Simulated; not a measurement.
# Carrier properties of GaAs under load (space group P6_3mc)

Consider the following.

```yaml
crystal:
  lattice:
    - [4.01268, 0.00000, 0.00000]
    - [-2.00634, 3.47508, 0.00000]
    - [0.00000, 0.00000, 6.61277]
  atoms:
    - { symbol: Ga, position: [0.33333, 0.66667, 0.00046] }
    - { symbol: Ga, position: [0.66667, 0.33333, 0.50046] }
    - { symbol: As, position: [0.33333, 0.66667, 0.37454] }
    - { symbol: As, position: [0.66667, 0.33333, 0.87454] }
```

These are r2SCAN with spin-orbit coupling, rigid bands (plane waves, PAW) values and carry that method's errors. Condition of this run: hydrostatic pressure of -1.2 GPa (compression positive) (the target of the relaxation). Geometry: cell and atoms relaxed with PBEsol, then loaded as said.

```yaml
band_gap: 0.76 eV
electron conductivity mass (300 K, dilute): 0.060 (x), 0.060 (y), 0.051 (z) mₑ
hole conductivity mass (300 K, dilute): 0.33 (x), 0.33 (y), 0.87 (z) mₑ
effective density of states N_c (300 K): 3.0e17 cm⁻³
effective density of states N_v (300 K): 5.5e18 cm⁻³
density_of_states_mass_electrons: 0.053 mₑ
density_of_states_mass_holes: 0.36 mₑ
Seebeck coefficient, n-type 1e19 cm⁻³, 300 K: -83 μV/K
best n-type power factor at 300 K for τ = 10 fs (best axis; densities from 1e16 to 1e21 cm⁻³ tried, whether or not they can be reached): 25 μW/(cm·K²) at 3e20 cm⁻³
Seebeck coefficient, p-type 1e19 cm⁻³, 300 K: 209 μV/K
```

Rigid bands; masses and Seebeck coefficients take one relaxation time τ for all states and one kind of carrier; polarons and phonon drag are left out. Geometry: cell and atoms relaxed with PBEsol.

GaAs under load (space group P6_3mc) is not the form stable at room temperature and pressure; it is a metastable, high-pressure, high- or low-temperature or hypothetical form.
